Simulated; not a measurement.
The reference is CoBiO3 (space group P4mm, No. 99; a = 3.680 Å, c = 4.132 Å; non-magnetic; a cell from a computed database, its experimental status unchecked). Axes: x, y, z lie along a, b, c of the conventional cell.

Calculations: PBEsol (plane waves to 420 eV, PAW, scalar-relativistic without spin-orbit coupling).

Perturbation: every lattice vector is stretched by 2.01 %; the atoms relax in the strained cell.

Predict the stress tensor and what it implies for the stiffness.

Stress of the strained cell less that of the base (GPa, compression positive):
```
   -9.2     0.0     0.0
    0.0    -9.2     0.0
    0.0     0.0    -5.0
```

Then B = −ΔP/(ΔV/V₀) with ΔV/V₀ = 0.0615 gives secant stiffness values (nonlinear terms included at this strain): B (at held cell shape, above the free-shape value) ≈ 126 GPa.

As a check, the harmonic strain energy −½ V₀ Δσ:ε is 16 meV/atom; the computed energy rise is 18 meV/atom.

Whether these cells are dynamically stable was not tested. Seeded moments were not kept for the base. No Hubbard U is applied and the magnetic state is the run's own (CoBiO3 not spin-polarised; CoBiO3 non-magnetic); other magnetic orders, which need larger cells, were not tried. Real tetragonal BiCoO3 is a high-spin antiferromagnetic insulator with a much more elongated cell, so the cell shape and stiffness here belong to the non-magnetic state only. All final runs are without spin polarisation.

The program is a first-principles code.
